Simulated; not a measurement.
Results of PBE (plane waves, PAW) for cubic perovskite RbCdF₃.

Numerical settings: plane-wave cutoff 520 eV, scalar-relativistic PAW data made under PBE.

Computed at the level's own relaxed cell.

Q: Predict the volume per atom and lattice parameter a.

A: 
* **volume per atom**: 18.15 Å³/atom
* **lattice parameter a**: 4.494 Å

Note: the relaxation could not lower the start's symmetry, so the cell can be a saddle point above a distorted one.

The computed numbers hold no vibrational or temperature effects.
